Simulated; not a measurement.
A structure of (Sc,Y)Si alloy cell ScYSi2 (CrB type start) off equilibrium:

```yaml
crystal:
  lattice:
    - [-2.06822, 5.13990, -3.77481]
    - [2.06822, -5.13990, -3.77481]
    - [-6.21133, -5.14261, 0.00000]
  atoms:
    - { symbol: Sc, position: [0.35817, 0.89183, 0.18395] }
    - { symbol: Sc, position: [0.85817, 0.39183, 0.18395] }
    - { symbol: Y, position: [0.10597, 0.14403, 0.67196] }
    - { symbol: Y, position: [0.60597, 0.64403, 0.67196] }
    - { symbol: Sc, position: [0.39183, 0.35817, 0.31605] }
    - { symbol: Sc, position: [0.89183, 0.85817, 0.31605] }
    - { symbol: Y, position: [0.14403, 0.60597, 0.82804] }
    - { symbol: Y, position: [0.64403, 0.10597, 0.82804] }
    - { symbol: Si, position: [0.57026, 0.67974, 0.05104] }
    - { symbol: Si, position: [0.07026, 0.17974, 0.05104] }
    - { symbol: Si, position: [0.31467, 0.93533, 0.52474] }
    - { symbol: Si, position: [0.81467, 0.43533, 0.52474] }
    - { symbol: Si, position: [0.17974, 0.57026, 0.44896] }
    - { symbol: Si, position: [0.67974, 0.07026, 0.44896] }
    - { symbol: Si, position: [0.93533, 0.81467, 0.97526] }
    - { symbol: Si, position: [0.43533, 0.31467, 0.97526] }
```

The numbers are results of PBE (plane waves to 420 eV, PAW), not measurements. No spin–orbit coupling. Its k-point mesh 5×5×4, Fermi–Dirac width 0.05 eV.

Question: What forces act on the atoms (eV/Å, in the order given), and what is the pressure?

Answer: 
| atom | Fx | Fy | Fz |
|---|---|---|---|
| Sc1 | 0.178 | -0.170 | 0.000 |
| Sc2 | 0.178 | -0.170 | 0.000 |
| Y3 | -0.238 | -0.299 | 0.000 |
| Y4 | -0.238 | -0.299 | 0.000 |
| Sc5 | -0.178 | 0.170 | 0.000 |
| Sc6 | -0.178 | 0.170 | 0.000 |
| Y7 | 0.238 | 0.299 | 0.000 |
| Y8 | 0.238 | 0.299 | 0.000 |
| Si9 | -0.019 | -0.143 | 0.000 |
| Si10 | -0.019 | -0.143 | 0.000 |
| Si11 | -0.043 | -0.180 | 0.000 |
| Si12 | -0.043 | -0.180 | 0.000 |
| Si13 | 0.019 | 0.143 | 0.000 |
| Si14 | 0.019 | 0.143 | 0.000 |
| Si15 | 0.043 | 0.180 | 0.000 |
| Si16 | 0.043 | 0.180 | 0.000 |

Pressure: -0.72 GPa.
